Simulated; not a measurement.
Consider the following.

```xyz
12
Lattice="4.1574 -2.6010 0.0065 4.1574 2.6010 0.0065 -0.5532 0.0000 7.6529" Properties=species:S:1:pos:R:3 pbc="T T T"
Ba    -0.2766     0.0000     3.8265
Ti     0.0000     0.0000     0.0000
P      2.9108     0.0000     1.6182
P      4.8509     0.0000     6.0478
O      2.3954     0.0000     3.0477
O      5.3663     0.0000     4.6183
O      3.7982     1.2594     1.3928
O      3.9635    -1.2594     6.2732
O      3.9635     1.2594     6.2732
O      3.7982    -1.2594     1.3928
O      1.8026     0.0000     0.5476
O      5.9591     0.0000     7.1183
```

Calculation: PBEsol, rigid bands (plane waves, PAW, scalar-relativistic). How the cell was made: cell and atoms relaxed with PBEsol.

Problem. What conductivity effective mass do dilute electrons have at 300 K?

Solution. 25 (x), 1.03 (y), 17.0 (z) mₑ.

Problem. Predict the hole conductivity mass (n e² τ/σ) at 300 K, by direction if it differs.

Solution. 5.8 (x), 1.32 (y), 3.9 (z) mₑ, from the diagonal elements of σ. The xz element is nearly as large as the xx one, so the principal axes are tilted in the xz plane, and the masses along them are further apart than these x and z values.

Problem. And the band gap?

Solution. 2.77 eV at this level; semilocal functionals usually fall short of the measured gap.

Rigid bands, one relaxation time for all states, no polarons. Spin-orbit coupling is left out; where it splits the top of the valence band it changes the hole mass and lowers the gap by about a third of the splitting.

Computed structure with no diffraction record at hand here (it may be known, metastable or hypothetical): BaTiP2O8 (C2/m).
